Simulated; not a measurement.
Base system: a 16-atom supercell of AlP in the zinc blende structure (space group F-43m, No. 216) at its relaxed geometry.

```
AlP
1.0
    0.00000     5.50735     5.50735
    5.50735     0.00000     5.50735
    5.50735     5.50735     0.00000
P Al
8 8
Direct
  0.12500   0.12500   0.12500
  0.12500   0.12500   0.62500
  0.12500   0.62500   0.12500
  0.12500   0.62500   0.62500
  0.62500   0.12500   0.12500
  0.62500   0.12500   0.62500
  0.62500   0.62500   0.12500
  0.62500   0.62500   0.62500
  0.00000   0.00000   0.00000
  0.00000   0.00000   0.50000
  0.00000   0.50000   0.00000
  0.00000   0.50000   0.50000
  0.50000   0.00000   0.00000
  0.50000   0.00000   0.50000
  0.50000   0.50000   0.00000
  0.50000   0.50000   0.50000
```

Method: PBE, no spin-orbit coupling, earlier PAW set.

For the base:

The pressure is 0.0 GPa. The mean distance from the defect site to its nearest host atoms comes out as 2.38 Å.

It is then changed as follows: one P atom is replaced by N, atoms relaxed at fixed cell, starting from a slightly rattled geometry.

Tabulated Pauling electronegativity and covalent radius: P 2.19, 1.07 Å; N 3.04, 0.71 Å.

Task: Estimate the effect on the pressure, mean distance from the defect site to its nearest host atoms and largest displacement of a host atom from its site in the perfect cell.

Result: The pressure goes from zero to -5.8 GPa; the mean distance from the defect site to its nearest host atoms falls by 0.257 Å, from 2.38 Å to 2.13 Å; the largest displacement of a host atom from its site in the perfect cell is 0.26 Å.

Other magnetic orders, which the real material may have, were not ruled out. The cell is small, so the values are those of an ordered compound at a high defect concentration; dilute-limit values will differ. Seeded moments were not kept for N on a P site. The defect cell is spin-polarised and ends with 0.0 μB.
